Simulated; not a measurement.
# Unnamed-code run on Cr2O3 (R-3c, 10 atoms in the cell): self-consistent single point

Method of the run: PBEsol+U, PAW files made with PBE (plane waves; the unnamed code).

The input file:

Unnamed-code input:
```yaml
crystal:
  lattice:
    - [2.50237000, 1.44474400, 4.50549400]
    - [-2.50237000, 1.44474400, 4.50549400]
    - [0.00000000, -2.88948900, 4.50549400]
  atoms:
    - { symbol: Cr, position_ang: [0.00000000, -0.00000035, 4.72874123], spin: 3.0 }
    - { symbol: Cr, position_ang: [0.00000000, -0.00000065, 8.78774077], spin: 3.0 }
    - { symbol: Cr, position_ang: [0.00000000, -0.00000015, 2.02949977], spin: 3.0 }
    - { symbol: Cr, position_ang: [-0.00000000, -0.00000085, 11.48698223], spin: 3.0 }
    - { symbol: O, position_ang: [0.75495252, -1.58187283, 7.88461450] }
    - { symbol: O, position_ang: [-0.75495252, 1.58187183, 5.63186750] }
    - { symbol: O, position_ang: [0.99246497, 1.44474375, 7.88461450] }
    - { symbol: O, position_ang: [-0.99246497, -1.44474475, 5.63186750] }
    - { symbol: O, position_ang: [-1.74741748, 0.13712733, 7.88461450] }
    - { symbol: O, position_ang: [1.74741748, -0.13712833, 5.63186750] }
kpoints:
  mp_grid: { grid: [6, 6, 6] }
hamiltonian:
  xc: pbesol
  pseudopotentials: { paw: { folder: ./paw }, kind: paw }
  hubbard:
    sites:
      - { species: Cr, l: d, u_eff: 3.7 }
    projectors: ortho-atomic
magnetization:
  spin_polarized: true
scf:
  occupations: { method: cold, width: 0.0147 Ry }
output:
  forces: true
  eigenvalues: true
  stress: true
```

The program printed (abridged):

```
WARN basis.ecutwfc = 420 eV, the default
WARN dft: RAYON_NUM_THREADS=1 ignored (pool sized by the plan → 1); use --threads N
Pseudopotentials: kind: paw
Pseudopotential: Cr, paw, valence charge 14
Pseudopotential: O, paw, valence charge 6
Crystal: 10 atoms, lattice volume = 97.732 Å³
Basis set: ecut = 420 eV, 1911 PW (Γ), exchange–correlation on 72×72×72 points (8 copies of the dense FFT grid, shifted against one another)
Bands: 63, of which v1, the nominal top of the filled ones, is band 46 counted from 1 (45 counted from 0)
Symmetry: 12 space group operations
Space group: R-3c (ITA 167), of the structure as read, at distance tolerance 4.6e-5 Å
Magnetic group: BNS 167.103 (UNI 1333), of the structure as read, at distance tolerance 4.6e-5 Å
k-points: 32 of 216
PAW frozen core: Cr, regenerated for the run's functional, and the local potential with it
PAW frozen core: O, regenerated for the run's functional, and the local potential with it
Initial density: superposition of atomic densities (chi_scale 0.1, normalization cell, long waves kept (reshape's long-wave potential 0.00 eV rms))
Starting moments: Σ|m| = 12 μB on 4 of 10 sites
Initial wavefunctions: pseudopotential atomic-orbital guess
Eigensolver: davidson
Functional: x = pbesol(κ = 0.804, μ = 0.12345679012345678), c = pbesol(β = 0.046)
iter 1 solved again at ethr=1.41e-3 eV; its pass at ethr=3.10e-3 eV (dr2=1.29e0 eV) is discarded
SCF iter   1: F=—  HF=-16752.445527 eV  |F-HF|=—  |Δ(HF+E_count)|=         —  Δρ=5.97e-2 (↑5.91e-2 ↓5.97e-2)  dr2=1.30e0  dr2_m=2.53e0  M=12.000 μB ∫|m|=13.702 μB  β_m=1.00  ethr=1.41e-3  ⟨swp⟩=1.0  Hψ=17366  notcnv=0
all-band conjugate gradients solve this SCF's bands
preconditioner: auto → Resta (q_TF=auto, 2.701 Å⁻¹)
spin=Collinear: Resta preconditioning applied to the charge; magnetization (m = ρ↑ − ρ↓) channel mixes plain (no charge-response kernel on spin).
SCF iter   2: F=—  HF=-16754.705348 eV  |F-HF|=—  |Δ(HF+E_count)|=    2.26e0  Δρ=2.35e-2 (↑2.35e-2 ↓1.95e-2)  dr2=8.11e-1  dr2_m=2.14e-2  M=12.000 μB ∫|m|=13.758 μB  β_m=1.00  ethr=1.41e-3  ⟨swp⟩=2.7  Hψ=7104  notcnv=0
SCF iter   3: F=—  HF=-16756.006557 eV  |F-HF|=—  |Δ(HF+E_count)|=    1.30e0  Δρ=1.29e-2 (↑1.29e-2 ↓9.73e-3)  dr2=3.42e-1  dr2_m=6.13e-3  M=12.000 μB ∫|m|=13.831 μB  β_m=1.00  ethr=8.81e-4  ⟨swp⟩=2.0  Hψ=7166  notcnv=0  defer=91
   [... lines left out ...]
SCF iter  22: F=—  HF=-16757.534354 eV  |F-HF|=—  |Δ(HF+E_count)|=         —  Δρ=2.11e-6 (↑1.29e-6 ↓2.11e-6)  dr2=3.01e-9  dr2_m=1.86e-9  M=12.000 μB ∫|m|=12.942 μB  β_m=0.90  ethr=1.73e-10  ⟨swp⟩=2.2  Hψ=6068  notcnv=0  defer=87
Mixer restart at iter 22: flushing history
iteration 22: the input's own smearing fills from here on; a Gaussian of 0.2000036889080118 eV has filled iterations ahead of it
iter 23 met the thresholds in force, and the SCF goes on: an eigenvalue changes by 0.07 meV, over its tolerance of 0.06 meV (output.eigenvalues, Limitations)
SCF iter  23: F=-16757.534354 eV  HF=-16757.534354 eV  |F-HF|=3.58e-9  |Δ(HF+E_count)|=   2.97e-9  S|Δr|=    0.00e0  Δρ=1.81e-6 (↑1.81e-6 ↓7.54e-7)  dr2=4.62e-9  dr2_m=2.90e-10  M=12.000 μB ∫|m|=12.942 μB  β_m=0.85  ethr=3.27e-12  ⟨swp⟩=5.4  Hψ=12985  notcnv=0…
SCF iter  24: F=-16757.534354 eV  HF=-16757.534354 eV  |F-HF|=1.38e-9  |Δ(HF+E_count)|=  2.33e-10  S|Δr|=    0.00e0  Δρ=8.01e-7 (↑6.97e-7 ↓8.01e-7)  dr2=1.50e-9  dr2_m=9.53e-11  M=12.000 μB ∫|m|=12.942 μB  ethr=3.27e-12  ⟨swp⟩=1.0  Hψ=10934  notcnv=0
SCF 1 converged in 24 iterations: F = -16757.534354 eV  dr2 = 1.50e-9
WARN: an SCF from antiferromagnetic starting moments (3.00, -3.00, -3.00, 3.00, 0.00, 0.00, 0.00, 0.00, 0.00, 0.00 Bohr magnetons, atom by atom) was not made, …
Stability not checked (fill_not_monotonic)
SCF converged after 24 iterations
an eigenvalue changed by more than its tolerance at an iteration that met the thresholds in force, so the SCF went on 1 time …
Magnetization: 12.0000 μB (52.0000 up, 40.0000 down)
Absolute magnetization: 12.9417 μB (∫|ρ↑−ρ↓|, with the PAW one-centre terms)
Spin contamination: 0.1599 ħ² per cell (⟨S²⟩ above its minimum at these occupations)
Per-site moments (μB) at R_I (Å): [(2.496598006590632, 0.8133585528388135), (2.4965980065906317, 0.8133585528388134), (2.4965980065906312, 0.8133585528388136), (2.496598006590631, 0.8133585528388136), (-0.06783978812123082, 0.8133585528388134), [...]
Free energy (F): -16757.534354 eV
Harris-Foulkes:  -16757.534354 eV  (|F-HF|=1.38e-9)
Internal energy: -16757.534354 eV  (E = F + TS)
E sigma→0 (E₀):  -16757.534354 eV
Fermi energy:    12.574992 eV
Step filling:    the computed levels leave a gap of 2.3287 eV = 11.6 smearing widths
--- Per-component energies (eV) ---
   [... lines left out ...]
        0.721647       0.000000       0.000000
        0.000000       0.721647       0.000000
       -0.000000       0.000000       0.315495
  P = ⅓ Tr σ = 0.5863 GPa (5.863 kbar)
  The stress holds the Pulay correction. Without it, at fixed plane waves, as pw.x and ABINIT print it: P = 0.0575 GPa
--- Band table (eV; the first three rows and the last of 64) ---
  k-point 0 ↑: bands = ["-60.9271", "-60.9085", "-60.9083", "-60.8895", "-32.4718", "-32.4258", "-32.4257", "-32.4257", "-32.4018", "-32.4018", "-32.3248", "-32.3248", "-32.3147", "-32.3147", "-32.2865", "-32.2822", "-7.7187", "-6.0206", "-6.0090", [...]
  k-point 1 ↑: bands = ["-60.9258", "-60.9104", "-60.9070", "-60.8908", "-32.4696", "-32.4280", "-32.4256", "-32.4222", "-32.4052", "-32.3948", "-32.3259", "-32.3251", "-32.3210", "-32.3133", "-32.2868", "-32.2809", "-7.6010", "-6.1032", "-6.0167", [...]
  k-point 2 ↑: bands = ["-60.9223", "-60.9141", "-60.9040", "-60.8945", "-32.4609", "-32.4351", "-32.4246", "-32.4148", "-32.4101", "-32.3828", "-32.3423", "-32.3292", "-32.3155", "-32.3109", "-32.2869", "-32.2814", "-7.2786", "-6.4029", "-6.0282", [...]
  k-point 31 ↓: bands = ["-57.8221", "-57.8221", "-57.7966", "-57.7966", "-29.4031", "-29.4031", "-29.3888", "-29.3888", "-29.3888", "-29.3888", "-29.2731", "-29.2731", "-29.2731", "-29.2731", "-29.2433", "-29.2433", "-6.8857", "-6.8857", "-5.9330", [...]
Occupation matrices written to occupation_matrices
```

The run converged in 24 iterations.

The starting cell comes from a database of computed structures (which also holds hypothetical and non-ambient phases and stackings), without a prior relaxation at this level. Its lattice was rescaled by a random factor within 2.5 % of one. The state is ferromagnetic, as the typed start set it, whereas real Cr2O3 is antiferromagnetic in its ground state; the energy, gap, forces and stress here belong to the ferromagnetic order. Other orders were not run. With U or open f shells several self-consistent states can exist. The program warned that, by what it read of turns of the moments, another magnetic order lies lower. The unnamed code's pressure includes its estimate of the finite-basis (Pulay) stress. Without the estimate this run gives 0.06 GPa.

These are the values that this program gave, and no reference: magnets with a U can end in a higher state.
